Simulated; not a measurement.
The parent structure is CaMg2Bi2 (space group P-3m1, No. 164; a = 4.735 Å, c = 7.598 Å).

Method: PBEsol, PAW, 420 eV (spin-orbit coupling left out).

Before the change:

The c/a ratio is 1.605 and the lattice parameter a is 4.735 Å.

Modification: Sr takes the place of Mg on all its sites, then cell and atoms are relaxed.

Tabulated Pauling electronegativity and covalent radius: Mg 1.31, 1.41 Å; Sr 0.95, 1.95 Å.

Question: Estimate the effect on the c/a ratio.

Answer: The c/a ratio shrinks by 0.3283 (1.605 → 1.276).

Question: Estimate the effect on the lattice parameter a.

Answer: The lattice parameter a rises by 0.798 Å (4.735 Å → 5.533 Å).

Whether these cells are dynamically stable was not tested. As relaxed here, Sr2CaBi2 is a hypothetical phase, not in the database extracts checked. Sr2CaBi2 changed shape or symmetry markedly on relaxing and may have left the parent's structure type.
